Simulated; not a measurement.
Input:

End structure of O on the 1x1 (10-10) surface of wurtzite AlN (cut with top plane Al + N), one in a 2x1 cell, started at the site 'top N':

```
CELL_PARAMETERS angstrom
      6.26051     0.00000     0.00000
      0.00000     5.01816     0.00000
      0.00000     0.00000    28.50000
ATOMIC_POSITIONS crystal
  Al 0.25000 0.02241 0.35083
  Al 0.75000 0.02241 0.35083
  N  0.25000 0.37314 0.34316
  N  0.75000 0.37314 0.34316
  Al 0.00000 0.48987 0.37024
  Al 0.50000 0.48987 0.37024
  N  0.00000 0.87145 0.37292
  N  0.50000 0.87145 0.37292
  Al 0.00000 0.99850 0.43815
  Al 0.50000 0.99850 0.43815
  N  0.00000 0.37756 0.43675
  N  0.50000 0.37756 0.43675
  Al 0.25000 0.49439 0.46754
  Al 0.75000 0.49439 0.46754
  N  0.25000 0.87668 0.46832
  N  0.75000 0.87668 0.46832
  Al 0.25000 0.99555 0.53221
  Al 0.75000 0.99545 0.53217
  N  0.25000 0.37718 0.53169
  N  0.75000 0.37745 0.53167
  Al 0.00039 0.49739 0.56246
  Al 0.49961 0.49739 0.56246
  N  0.00054 0.87760 0.56318
  N  0.49946 0.87760 0.56318
  Al 0.99044 0.98965 0.62848
  Al 0.50956 0.98965 0.62848
  N  0.99808 0.36879 0.62684
  N  0.50192 0.36879 0.62684
  Al 0.25000 0.49384 0.65373
  Al 0.75000 0.51723 0.65093
  N  0.25000 0.87233 0.65348
  N  0.75000 0.86887 0.65717
  O  0.25000 0.71993 0.70071
```

Model: 33-atom slab, 8.9 Å thick at the start under the adsorbate (thin: gaps and levels are the slab's own), 3x3x1 mesh, Fermi-Dirac 0.01 eV, dipole correction, single point; on the structure that PBE left under its start's symmetry; spin-polarised, no spin-orbit, no U, no dispersion correction. The starting moment vanished. The program's check for a lower electronic state was not made.

A negative adsorption energy means that the adsorbate is more stable on the surface than in its reference.

Q: Give the change of the step from the bottom to the top vacuum level, against the clean slab at the level HSE06, at the PBE geometry and the start's symmetry.

A: 1.33 eV

Q: Give the adsorption energy against ½ O2(g) at the same level at the level HSE06, at the PBE geometry and the start's symmetry.

A: -0.93 eV
